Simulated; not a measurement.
Symmetric slabs, relaxed from ideal cuts in 1x1 cells, of elemental solids: surface energy (J/m²) by functional, in the program (plane waves, PAW). All structures are PBE's; the other columns are single points with references at the same level. No spin-orbit coupling, Hubbard U or dispersion.

| system | PBE | LDA | PBEsol | RPBE | r2SCAN |
|---|---|---|---|---|---|
| bcc Mo (322), ideal cut with outer spacing 0.38 Å | 3.02 | 3.42 | 3.34 | … | 3.24 |
| tetragonal indium (101), ideal cut with outer spacing 2.76 Å | 0.31 | 0.49 | 0.44 | 0.21 | 0.37 |
| fcc Al (321), ideal cut with outer spacing 0.54 Å | 0.97 | 1.16 | 1.14 | 0.88 | 1.11 |
| fcc Cu (110), ideal cut with outer spacing 1.28 Å | 1.55 | 2.05 | 1.89 | 1.33 | 1.80 |
| bcc W (210), ideal cut with outer spacing 0.71 Å | 3.73 | 4.13 | 4.06 | 3.55 | 4.05 |
| hcp Ru (31-41), ideal cut with outer spacing 0.11 Å | 3.25 | 3.89 | 3.71 | 2.99 | 3.49 |
| fcc Pt (110), ideal cut with outer spacing 1.40 Å | 1.90 | 2.50 | 2.32 | 1.64 | … |
| hcp Ru (30-32), ideal cut with outer spacing 0.74 Å | 3.01 | 3.60 | 3.43 | 2.76 | 3.24 |
| bcc Nb (111), ideal cut with outer spacing 0.96 Å | 2.40 | 2.70 | 2.63 | 2.25 | 2.55 |
| fcc Ag (110), ideal cut with outer spacing 1.47 Å | 0.89 | 1.33 | 1.17 | 0.68 | 1.07 |
| hcp Cd (11-20), ideal cut with outer spacing 1.52 Å | 0.51 | 0.88 | 0.77 | … | 0.71 |
| fcc Au (100), ideal cut with outer spacing 2.08 Å | 0.88 | 1.40 | 1.22 | … | 1.07 |

### Question
Fill in the missing entries.

### Answer

- bcc Mo (322), ideal cut with outer spacing 0.38 Å, RPBE: 2.83
- fcc Pt (110), ideal cut with outer spacing 1.40 Å, r2SCAN: 2.11
- hcp Cd (11-20), ideal cut with outer spacing 1.52 Å, RPBE: 0.32
- fcc Au (100), ideal cut with outer spacing 2.08 Å, RPBE: 0.64

The rows are a random draw from the class, without slabs that broke up, higher cuts of a face and adsorbates that left their site. Mean shift from PBE over these rows: LDA 0.43 J/m² (from 0.18 to 0.64, 12 rows); PBEsol 0.31 J/m² (from 0.13 to 0.46, 12 rows); RPBE -0.19 J/m² (from -0.26 to -0.09, 12 rows); r2SCAN 0.20 J/m² (from 0.06 to 0.32, 12 rows).

The program is a code for electronic structure.
